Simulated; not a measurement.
**AlAs: alloy series**

The parent structure is AlAs in the zinc blende structure (space group F-43m, No. 216; a = 5.728 Å).

The other end (x = 1) is AlGa in the zinc blende structure (space group F-43m, No. 216; a hypothetical phase, not in the database extracts checked): 25.92 Å³/atom, gap zero; this end may not be an ambient phase.

Ga replaces a fraction x of As; each row is one arrangement (x, atoms in the cell, starting space group or random), fully relaxed.

Computed with PBE, no SOC.

Notes on the quantities. mixing energy: to 0.01 eV only: unlike meshes or grids; against an end that may be hypothetical.

| case | mixing energy | volume per atom |
|---|---|---|
| base | – | 23.50 Å³ |
| x(Ga) = 0.333, 6 atoms, P3m1 | 0.00 eV/atom | 24.26 Å³ |
| x(Ga) = 0.5, 8 atoms, Cm | -0.06 eV/atom | 22.87 Å³ |
| x(Ga) = 0.5, 8 atoms, R3m | -0.02 eV/atom | 24.30 Å³ |
| x(Ga) = 0.667, 6 atoms, P3m1 | -0.06 eV/atom | 23.79 Å³ |

These are small ordered cells, not random alloys; other orderings at the same x differ. Whether these cells are dynamically stable was not tested. The final runs are not spin-polarised. Under x(Ga) = 0.5, 8 atoms, R3m and x(Ga) = 0.667, 6 atoms, P3m1 the cell changed shape so far that it is another structure. The x(Ga) = 0.5, 8 atoms, Cm cell also distorted strongly and shrank to a volume below that of both ends. The volumes therefore follow no smooth trend with x.
